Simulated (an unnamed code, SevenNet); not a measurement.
TaSi2 (P6₄22, No. 181; for PBEsol and PBE-D4 its mirror image P6₂22, No. 180, which has the same lattice constants at a given level): properties by level of theory

```
level (code)              equilibrium lattice constant a (Å)  lattice parameter c (Å)
------------------------  ----------------------------------  -----------------------
SevenNet-0 (SevenNet)                                  4.809                    6.598
SevenNet-l3i5 (SevenNet)                               4.810                    6.596
PBEsol (unnamed code)                                            ?                    6.557
PBE-D3(BJ) (unnamed code)                                        ?                    6.541
PBE-D4 (unnamed code)                                            ?                    6.558
r²SCAN (unnamed code)                                        4.779                    6.556
```

Problem. Fill in the missing entries.

Solution. 
- PBEsol (unnamed code), equilibrium lattice constant a (Å): 4.761
- PBE-D3(BJ) (unnamed code), equilibrium lattice constant a (Å): 4.747
- PBE-D4 (unnamed code), equilibrium lattice constant a (Å): 4.764

The unnamed code's density-functional and Hartree–Fock values are scalar-relativistic unless marked +SOC, with PAW data made under PBE.

The computed numbers hold no vibrational or temperature effects.
